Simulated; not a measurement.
Consider this model of amorphous Si22O39F10.

```
F10O39Si22
1.0
   11.30144    -0.48547     0.25443
   -0.48547    10.01804    -0.39100
    0.25443    -0.39100    11.07274
Si O F
22 39 10
Cartesian
 10.84739   3.74923   0.50777
  2.00367   1.81095   4.83238
  5.77615   0.47560   1.20782
  2.38070   7.74907   1.95618
  3.82022   4.89785   1.83421
  7.36157   2.58185   2.52722
  4.35231  -0.27068   4.00924
 11.08038   0.90377   7.36001
  6.84849   8.69511   9.60558
  4.28367   6.50931   7.03015
  0.17597   4.18430   8.25828
 10.84661   6.60160   7.76706
  2.27404   8.57847   8.12988
 10.69883   5.22778   5.18726
  6.67736   5.67593   8.58524
  1.65653   2.51977   1.90726
  7.85275   4.46146   6.10477
  3.01839   0.14060   0.31203
 10.73462   6.35297   2.24738
  2.11120   4.54617   6.04858
  9.46285   9.24034   8.21717
  6.25566   4.35431   3.58209
  5.16143   5.52590   7.99067
 10.62365   5.09045   8.36643
  9.39625   4.34367   5.61396
  3.10917   8.33598   3.28927
  2.89259   6.22193   1.71949
  4.48186   0.86146   0.29681
 10.45338   5.59603   3.64014
  6.20457   2.69128   3.73330
  8.74998  -0.56267   9.69173
  5.26733   0.10141   2.70984
  1.99561   1.15392   1.07717
  0.39847   3.25543   1.20317
  0.89226   1.26212   5.91725
  0.96070   7.64091   8.06282
 10.81025   6.55568   6.13187
 11.37185   0.08708   8.81240
  0.76919   7.73702   2.14776
  2.68153   8.71124   0.67598
 10.87146   5.28067   1.03919
  6.91758   7.10968   9.29367
  3.54247   7.57817   7.99882
  1.66047   4.38632   7.61119
  2.92970   3.54820   1.96412
  9.68623   7.63030   8.23325
 10.76187   2.47421   7.69431
  6.80271   1.74056   1.26999
  4.85942   5.03478   3.09618
  1.22427   2.13978   3.43280
  3.26528   5.69367   6.05115
  0.37827   3.80972   9.81751
  3.21242   0.79676   4.45067
  7.40804   4.23909   2.36661
  6.11421   9.28543   0.07780
  2.29695   9.46075   9.48182
  6.83845   5.02575   4.94189
  0.81268   4.91232   5.11107
  7.74882   5.47000   7.37326
  9.70902  -0.02575   7.12448
  2.70600   3.15583   5.45261
  5.28967   7.28201   6.07942
  9.53023   7.32919   1.91304
  9.34729   3.21689   0.47372
  5.77574   9.36230   8.63512
  2.29600   9.58024   6.89616
  7.39241   3.00731   6.54294
  4.85570   9.57592   4.83329
  4.65536   4.78826   0.49012
  6.91736   4.53940   9.65679
  8.73154   1.96119   3.02899
```

Methods: PBE, scalar-relativistic without spin-orbit coupling; r2SCAN, scalar-relativistic without spin-orbit coupling; HSE06, scalar-relativistic without spin-orbit coupling. Neutral PBE cell, which sets geometry, pressure and energy: sampling: a 2×2×2 Γ-centred mesh; Fermi-Dirac width 0.02 eV; no spin polarisation. Exact exchange is cut at the faces of this 10 Å cell, which leaves hybrid gaps a finite-size error.

Preparation: random packing, a CHGNet melt and quench, and a DFT relaxation. O and F atoms were pushed apart under 1.9 Å during the dynamics, to hinder bonds among them. The hot cell started wider than the set density and was brought back towards it in steps. It is the lowest in DFT energy of 2 quenches. It is a model cell: composition and starting density were chosen by hand, and all elements were melted together. No dispersion term was used. The simulated quench is rapid and tends to freeze in more defects than a deposited or slowly cooled glass has. One small periodic cell is one sample of the glass; other quenches scatter about these values. Volume and shape were free in the relaxation.

### Question
Give the pressure, the energy against reference phases and the spacing of the highest filled and lowest empty levels.

### Answer

* **Pressure on a 2×2×2 Γ-centred mesh**: 0.04 GPa
* **Largest force and stress component on that mesh (the relaxation ran on the zone centre alone)**: 0.03 eV/Å and 0.1 GPa
* **Energy relative to alpha cristobalite + SiF4 (I-43m) (lowest mix at this level among the phases computed, not always the ambient ones)**: 0.064 eV/atom
* **Level gap on a 2×2×2 Γ-centred mesh (PBE)**: 5.55 eV
* **Level gap at the zone centre (PBE)**: 5.55 eV
* **Level gap at the zone centre (r2SCAN)**: 6.29 eV
* **Level gap at the zone centre (HSE06)**: 7.35 eV
* **Distance between the nearest levels spread over more than a fifth of the atoms or a third of the atoms of their main element (six at least) (PBE, zone centre)**: 5.79 eV

### Question
At PBE and the zone centre, how localised are the states just below and above the Fermi level (participation number: the atoms over which a state spreads)?

### Answer
The highest filled state is spread over 4.9 atoms' worth, largest on O60, with weights by element (charge in smoothed Voronoi cells) O 0.96, Si 0.03, F 0.01. The lowest empty state is spread over 66.2 atoms' worth, largest on F63, with weights by element (charge in smoothed Voronoi cells) O 0.62, Si 0.24, F 0.15.

At PBE the levels at the filled edge of the gap are localised (band-tail or defect states).

Bonds are counted up to Si-Si 2.60 Å, Si-O 1.90 Å, Si-F 1.82 Å, O-O 1.58 Å, O-F 1.48 Å, F-F 1.37 Å. Two cations that share two anions don't count as bonded, nor two that share one unless they lie closer than Si-Si 2.38 Å.
